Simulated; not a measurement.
Ge, response to strain

Consider Ge in the diamond structure (space group Fd-3m, No. 227).

```
CELL_PARAMETERS angstrom
      0.00000     2.83808     2.83808
      2.83808     0.00000     2.83808
      2.83808     2.83808     0.00000
ATOMIC_POSITIONS crystal
  Ge 0.00000 0.00000 0.00000
  Ge 0.25000 0.25000 0.25000
```

Cartesian axes are those of the cell as printed.

Strains are applied to the cell and any free atomic positions relax.

Level of theory: Kohn–Sham DFT with the PBEsol functional, run with PAW and 420 eV plane waves, no spin-orbit coupling.

Candidates:
(a) uniaxial strain ε_zz = +1.00 %
(b) uniaxial strain ε_zz = +0.50 %
(c) uniaxial strain ε_zz = −1.50 %
(d) uniaxial strain ε_zz = +2.00 %
(e) uniaxial strain ε_zz = +3.00 %

Notes on the quantities. energy relative to the base: free energy F.

Order them by energy relative to the base, lowest first.

(b) uniaxial strain ε_zz = +0.50 % (+0.2 meV/atom), (a) uniaxial strain ε_zz = +1.00 % (+0.8 meV/atom), (c) uniaxial strain ε_zz = −1.50 % (+1.8 meV/atom), (d) uniaxial strain ε_zz = +2.00 % (+3.2 meV/atom), (e) uniaxial strain ε_zz = +3.00 % (+7.1 meV/atom)

Stability against distortions was not tested.
